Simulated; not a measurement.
**HfGeSe (P4/nmm, No. 129, 6 atoms in the cell; start mp-7917): bulk modulus by level of theory**

No measured value is used here.

| level (code) | value (GPa) | cell (Å³/atom) |
|---|---|---|
| LDA | … | 17.85 |
| PBE | 109 | 19.11 |
| PBEsol | 122 | 18.31 |
| r²SCAN | 117 | 18.83 |

Question: Fill in the missing entries.

Answer: 
- LDA, value (GPa): 130

Density-functional levels without +SOC have no spin–orbit coupling. LDA, PBE, PBEsol, r²SCAN: the bulk modulus is −V dP/dV from two relaxed cells at ±2 % in volume. LDA, PBE, PBEsol, r²SCAN: the relaxation could not lower the start's symmetry, so the cell can be a saddle point above a distorted one. Each level is taken at its own relaxed cell. Cutoffs differ between the levels. The program's density-functional and Hartree–Fock values are scalar-relativistic unless marked +SOC, with PAW data made under PBE.

A start named mp-… is a Materials Project structure, which need not be a measured phase.
